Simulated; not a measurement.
Start from Ga$_{2}$O$_{3}$ in the corundum structure (space group R-3c, No. 167).

```
Ga2O3
1.0
    2.52897     1.46010     4.54140
   -2.52897     1.46010     4.54140
    0.00000    -2.92020     4.54140
Ga O
4 6
Direct
  0.35584   0.35584   0.35584
  0.14416   0.14416   0.14416
  0.64416   0.64416   0.64416
  0.85584   0.85584   0.85584
  0.55310   0.94690   0.25000
  0.25000   0.55310   0.94690
  0.94690   0.25000   0.55310
  0.44690   0.05310   0.75000
  0.75000   0.44690   0.05310
  0.05310   0.75000   0.44690
```

Method: Kohn–Sham DFT with the PBE functional, run with PAW and 420 eV plane waves, without spin-orbit coupling, earlier PAW set.

One change was made to it. Results:

| quantity | base | after |
|---|---|---|
| volume per atom | 10.06 Å³ | 9.85 Å³ |
| electron mass (principal values) | 0.21 mₑ (at Γ) | 0.22 mₑ (at Γ) |

Which of these changes matches the shifts?
A) pressure 15 GPa
B) pressure 0.9 GPa
C) pressure 4.5 GPa

C, pressure 4.5 GPa. For comparison, the electron mass in the other runs: pressure 15 GPa gives 0.24 mₑ (at Γ); pressure 0.9 GPa gives 0.21 mₑ (at Γ).

The levels and masses belong to the bands next to the band gap. Load acts through the strain it causes; cell and atoms are relaxed under it. Effective masses come from finite differences of ±0.01 Å⁻¹. One number stands for values within 4 % of each other. Whether these cells are dynamically stable was not tested. Competing high-pressure phases were not computed.
